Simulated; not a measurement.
The reference is Bi in the A7 type structure (space group R-3m, No. 166; layered).

```xyz
2
Lattice="2.2608 1.3053 4.0094 -2.2608 1.3053 4.0094 0.0000 -2.6105 4.0094" Properties=species:S:1:pos:R:3 pbc="T T T"
Bi     0.0000     0.0000     2.8115
Bi     0.0000     0.0000     9.2167
```

Level of theory: r2SCAN+rVV10 (PAW, spin-orbit coupling left out), earlier PAW set.

Base values:

- Volume per atom = 35.49 Å³
- c/a ratio = 2.660

It is then changed as follows: H takes the place of Bi on all its sites, then cell and atoms are relaxed.

**Question.** What does the calculation give for the volume per atom and c/a ratio after the change?

**Answer.** The volume per atom decreases by 31.15 Å³ to 4.34 Å³; the c/a ratio goes up by 0.983 to 3.643.

Stability against distortions was not tested. As relaxed here, H is a hypothetical phase, not in the database extracts checked. On relaxing, the buckled layers of the A7 type became flat honeycomb sheets, in which each H has three neighbours at 1.17 Å. Real solid hydrogen consists of H2 molecules instead, so these values don't describe it.
